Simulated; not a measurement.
Here is the system:

```
CELL_PARAMETERS angstrom
      0.00000     2.88449     2.88449
      2.88449     0.00000     2.88449
      2.88449     2.88449     0.00000
ATOMIC_POSITIONS crystal
  Se 0.25000 0.25000 0.25000
  Hg 0.00000 0.00000 0.00000
```

A single point on HgSe with a change (pressure 15 GPa), its geometry relaxed at that pressure with PBEsol without spin-orbit coupling. The pressure asked for below is the one found in this fixed cell once the coupling is on.

Computed with PBEsol (PAW; 420 eV plane waves; noncollinear with spin-orbit coupling). Γ-centred 9×9×9 mesh, Fermi–Dirac width 0.05 eV.

Task: What is the computed band gap?

Result: Zero.

Task: Estimate the pressure.

Result: 14.1 GPa.

Single points use the geometry relaxed with PBEsol. Load acts through the strain it causes; cell and atoms are relaxed under it. No phonon test of stability was made. Tetrahedral semiconductors of this kind turn to denser phases somewhere between about 1 and 50 GPa; those were not computed, so compressed cells here can lie past the real transition. The cell was made from HgSe in the zinc blende structure (space group F-43m, No. 216) by this change: pressure 15 GPa. Zinc blende HgSe is a zero-gap semimetal at ambient pressure, with inverted bands. Compression raises the s-like level, which PBEsol tends to place too low, so the zero gap is less certain in the compressed cell.
